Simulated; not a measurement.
Electronic density of states of amorphous Si30N44Ge3, density 3.23 g/cm³, on a 2×2×2 Γ-centred mesh with a Gaussian width of 0.1 eV; energies count from the Fermi level, whose place inside the gap is arbitrary. Cell and mesh are small, so fine structure isn't converged. All values below come from PBE, scalar-relativistic without spin-orbit coupling (plane waves to 420 eV, PAW). Sampling: a 2×2×2 Γ-centred mesh; Fermi-Dirac width 0.02 eV; no spin polarisation. At PBE the levels at the filled edge of the gap are localised (band-tail or defect states).

Preparation: random packing, a CHGNet melt and quench, and a DFT relaxation. N atoms were pushed apart under 1.9 Å during the dynamics, to hinder bonds among them. The hot cell started wider than the set density and was brought back towards it in steps. It is the lowest in DFT energy of 2 quenches. It is a model cell: composition and starting density were chosen by hand, and all elements were melted together. No dispersion term was used. Its density started from a set value of 3.15 and ended at 3.23 g/cm³. The simulated quench (nominally 380 K/ps over its main leg) is rapid and tends to freeze in more defects than a deposited or slowly cooled glass has. A cell of this size samples the disorder only roughly. Volume and shape were free in the relaxation. On a 2×2×2 Γ-centred mesh force components of up to 0.17 eV/Å stay, since the relaxation ran on the zone centre alone.

(E - EF (eV), states/(eV atom)): (-12.00, 0.00); (-11.90, 0.00); (-11.80, 0.00); (-11.70, 0.00); (-11.60, 0.00); (-11.50, 0.00); (-11.40, 0.00); (-11.30, 0.00); (-11.20, 0.00); (-11.10, 0.00); (-11.00, 0.00); (-10.90, 0.00); (-10.80, 0.00); (-10.70, 0.00); (-10.60, 0.01); (-10.50, 0.06); (-10.40, 0.11); (-10.30, 0.07); (-10.20, 0.06); (-10.10, 0.15); (-10.00, 0.20); (-9.90, 0.17); (-9.80, 0.19); (-9.70, 0.23); (-9.60, 0.23); (-9.50, 0.22); (-9.40, 0.24); (-9.30, 0.29); (-9.20, 0.25); (-9.10, 0.23); (-9.00, 0.22); (-8.90, 0.17); (-8.80, 0.21); (-8.70, 0.31); (-8.60, 0.29); (-8.50, 0.27); (-8.40, 0.28); (-8.30, 0.26); (-8.20, 0.25); (-8.10, 0.27); (-8.00, 0.29); (-7.90, 0.23); (-7.80, 0.18); (-7.70, 0.23); (-7.60, 0.25); (-7.50, 0.28); (-7.40, 0.31); (-7.30, 0.27); (-7.20, 0.29); (-7.10, 0.33); (-7.00, 0.31); (-6.90, 0.30); (-6.80, 0.32); (-6.70, 0.31); (-6.60, 0.35); (-6.50, 0.35); (-6.40, 0.36); (-6.30, 0.40); (-6.20, 0.41); (-6.10, 0.43); (-6.00, 0.44); (-5.90, 0.45); (-5.80, 0.41); (-5.70, 0.37); (-5.60, 0.39); (-5.50, 0.42); (-5.40, 0.44); (-5.30, 0.42); (-5.20, 0.46); (-5.10, 0.49); (-5.00, 0.46); (-4.90, 0.46); (-4.80, 0.51); (-4.70, 0.51); (-4.60, 0.49); (-4.50, 0.52); (-4.40, 0.55); (-4.30, 0.48); (-4.20, 0.49); (-4.10, 0.52); (-4.00, 0.49); (-3.90, 0.45); (-3.80, 0.42); (-3.70, 0.42); (-3.60, 0.36); (-3.50, 0.27); (-3.40, 0.32); (-3.30, 0.38); (-3.20, 0.37); (-3.10, 0.34); (-3.00, 0.33); (-2.90, 0.33); (-2.80, 0.37); (-2.70, 0.38); (-2.60, 0.40); (-2.50, 0.43); (-2.40, 0.37); (-2.30, 0.36); (-2.20, 0.38); (-2.10, 0.41); (-2.00, 0.43); (-1.90, 0.43); (-1.80, 0.43); (-1.70, 0.43); (-1.60, 0.43); (-1.50, 0.43); (-1.40, 0.39); (-1.30, 0.38); (-1.20, 0.38); (-1.10, 0.35); (-1.00, 0.26); (-0.90, 0.24); (-0.80, 0.28); (-0.70, 0.27); (-0.60, 0.22); (-0.50, 0.15); (-0.40, 0.16); (-0.30, 0.16); (-0.20, 0.10); (-0.10, 0.02); (0.00, 0.00); (0.10, 0.01); (0.20, 0.06); (0.30, 0.11); (0.40, 0.07); (0.50, 0.01); (0.60, 0.00); (0.70, 0.00); (0.80, 0.00); (0.90, 0.00); (1.00, 0.00); (1.10, 0.00); (1.20, 0.00); (1.30, 0.00); (1.40, 0.00); (1.50, 0.00); (1.60, 0.02); (1.70, 0.04); (1.80, 0.09); (1.90, 0.14); (2.00, 0.12); (2.10, 0.08); (2.20, 0.05); (2.30, 0.08); (2.40, 0.11); (2.50, 0.16); (2.60, 0.11); (2.70, 0.05); (2.80, 0.06); (2.90, 0.11); (3.00, 0.10); (3.10, 0.08); (3.20, 0.10); (3.30, 0.09); (3.40, 0.16); (3.50, 0.21); (3.60, 0.24); (3.70, 0.28); (3.80, 0.26); (3.90, 0.26); (4.00, 0.31); (4.10, 0.38); (4.20, 0.37); (4.30, 0.35); (4.40, 0.35); (4.50, 0.35); (4.60, 0.36); (4.70, 0.37); (4.80, 0.36); (4.90, 0.36); (5.00, 0.37); (5.10, 0.37)

The level gap on this mesh is 0.42 eV, counted up to a lone empty level (the peak near 0.3 eV) that lies well below the other empty levels; the broadening fills part of it in the curve.
